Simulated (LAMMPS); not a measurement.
Size series of Si (diamond structure), shape sphere, heated very fast in steps, so the particles can superheat and the melting temperatures are not equilibrium values.

Computed with classical MD, pair style tersoff, file SiC_1994.tersoff (LAMMPS). This potential is known to melt bulk silicon far above the measured melting point. The energy above bulk is the static value, before heating.

```
atoms           melting temperature  energy above bulk  surface mobile from
-----  ----------------------------  -----------------  -------------------
175                               …                  …               1974 K
705    about 2400 K (steps of 51 K)      0.430 eV/atom               2227 K
1683   about 2510 K (steps of 51 K)      0.351 eV/atom               2277 K
```

Question: Fill in the missing entries.

Answer: 
- 175, melting temperature: about 2000 K (steps of 51 K)
- 175, energy above bulk: 0.672 eV/atom
